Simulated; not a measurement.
Base system: an 8-atom supercell of SiC in the zinc blende structure (space group F-43m, No. 216; a = 4.356 Å) at its relaxed geometry.

All numbers come from DFT with r2SCAN, PAW potentials and a 500 eV plane-wave cutoff, without spin-orbit coupling.

One neutral defect a cell, atoms relaxed at fixed cell.

One change was made to it. Results:

The largest displacement of a host atom from its site in the perfect cell comes out as 0.18 Å; the pressure goes from zero to 47.2 GPa.

Q: Which of these changes matches the shifts?
A. Si interstitial (started 1.78 Å from the nearest host atom), symmetric start
B. C vacancy
C. Si on a C site (antisite)
D. O on a C site, symmetric start

A: C, Si on a C site (antisite). For comparison, the pressure in the other runs: O on a C site, symmetric start gives 5.9 GPa; C vacancy gives -1.4 GPa; Si interstitial (started 1.78 Å from the nearest host atom), symmetric start gives 41.5 GPa.

Other magnetic orders, which the real material may have, were not ruled out. The cell is small, so the values are those of an ordered compound at a high defect concentration; dilute-limit values will differ. A case with no gap was solved on a k-mesh chosen for an insulator, which is coarse for it. Defects with a symmetric start kept the site's symmetry and may sit on a saddle; the others started slightly shaken. Starting moments died away, wholly or in part, for Si on a C site (antisite), O on a C site, C vacancy and Si interstitial (started 1.78 Å from the nearest host atom); another magnetic solution may exist.
